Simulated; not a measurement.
Given:

```xyz
2
Lattice="0.0000 2.3509 2.3509 2.3509 0.0000 2.3509 2.3509 2.3509 0.0000" Properties=species:S:1:pos:R:3 pbc="T T T"
Lu     0.0000     0.0000     0.0000
N      2.3509     2.3509     2.3509
```

Calculation: PBEsol, rigid bands (plane waves, PAW, scalar-relativistic). Cell: cell and atoms relaxed with PBEsol.

Problem. Is this a good metal at this level?

Solution. No gap shows at this level, but r2SCAN opens one on the same cell, so the missing gap may be the functional's error (that test had no spin-orbit coupling). N(E_F) = 0.086 states/eV a cell at 300 K and the Drude plasma energy along the best axis is 1.33 eV, against 9 to 13 eV for Cu, Ag and Al at such levels.

Spin-orbit coupling is left out; it can open or close a small gap.

Formula and space group known from diffraction (Crystallography Open Database), not checked to be the room-temperature form: LuN (Fm-3m).
